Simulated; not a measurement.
**What Cu on a Bi site, symmetric start does to Bi**

Start from a 12-atom supercell of Bi in the A7 type structure (space group R-3m, No. 166; a = 4.521 Å, c = 12.028 Å (hexagonal axes); layered) at its relaxed geometry.

One thing is altered: a neutral Cu on a Bi site, symmetric start, atoms relaxed at fixed cell.

Level of theory: r2SCAN+rVV10 (PAW; 500 eV plane waves; scalar-relativistic without spin-orbit coupling). Γ-centred 5×5×5 mesh, Fermi–Dirac width 0.05 eV.

| quantity | base | changed | shift |
|---|---|---|---|
| pressure | 0.0 GPa | -2.6 GPa | -2.6 GPa |
| largest displacement of a host atom from its site in the perfect cell | – | 0.37 Å | – |

Final structure:

```xyz
12
Lattice="6.7808 1.3050 4.0094 -6.7808 1.3050 4.0094 -2.2603 -6.5248 4.0094" Properties=species:S:1:pos:R:3 pbc="T T T"
Cu    -4.4282    -2.5845     6.7704
Bi    -0.0492    -0.0247     2.7970
Bi     0.0125    -2.6089     6.7715
Bi    -2.1992     1.3681     6.9268
Bi     4.5359    -2.5906     6.7780
Bi     2.1703     1.2370     6.6444
Bi    -4.5592    -4.9356     5.3989
Bi    -6.4942    -1.4515     5.3882
Bi     0.0376    -5.2771     5.2102
Bi    -2.4633    -1.3241     5.4174
Bi    -2.3915    -3.8404     9.0634
Bi     2.2669    -1.4572     5.0037
```

In so small a cell the defect repeats every few ångströms: this is an ordered compound, not a dilute defect. The defect started on the symmetric site and kept its symmetry, so it may sit on a saddle. The final runs are not spin-polarised. The defect cell is not spin-polarised.
